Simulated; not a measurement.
## Hf3N4 (I-43d, No. 220): equilibrium lattice constant a by level of theory

No measured value is used here.

Q: Put these levels in order of the equilibrium lattice constant a that they give for Hf3N4 (I-43d, No. 220), smallest first: LDA, PBE, PBE-D3(BJ), r²SCAN.

A: LDA (6.596 Å), PBE-D3(BJ) (6.679 Å), r²SCAN (6.708 Å), PBE (6.734 Å)

Density-functional levels without +SOC have no spin–orbit coupling. PBE-D3(BJ), LDA, PBE, r²SCAN: the relaxation could not lower the start's symmetry, so the cell can be a saddle point above a distorted one. The program's density-functional and Hartree–Fock values are scalar-relativistic unless marked +SOC, with PAW data made under PBE.
